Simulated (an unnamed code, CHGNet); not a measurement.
For WTe2 (P6₃/mmc, No. 194, 6 atoms in the cell; start mp-1019322; a measured phase of this formula has another space group), the machine-learned potential CHGNet 0.3.0 (trained on PBE and PBE+U data) gives:

| Property | Result |
|---|---|
| equilibrium lattice constant a | 3.570 Å |
| lattice parameter c | 14.863 Å |

Task: What does HSE06 (unnamed code, plane waves, PAW) give for the same quantities?

Result: 
- lattice constant a: 3.521 Å (falls by 1.4 %)
- lattice parameter c: 15.200 Å (goes up by 2.3 %)

Changes are worked out from the printed values.

Unless a cell is named, each level is at its own relaxed cell (CHGNet 0.3.0 27.34, HSE06 27.19 Å³/atom).

Levels without +SOC leave out spin–orbit coupling, which shifts energies and cells of such heavy elements.

The crystal is layered, and HSE06 was run without a dispersion correction. It misses the van der Waals attraction between layers, so its c is not a reliable guide to the real layer spacing.

Caveats: the relaxation could not lower the start's symmetry, so the cell can be a saddle point above a distorted one (CHGNet 0.3.0, HSE06). The unnamed code's density-functional and Hartree–Fock values are scalar-relativistic unless marked +SOC, with PAW data made under PBE.

A start named mp-… is a Materials Project structure, which need not be a measured phase.
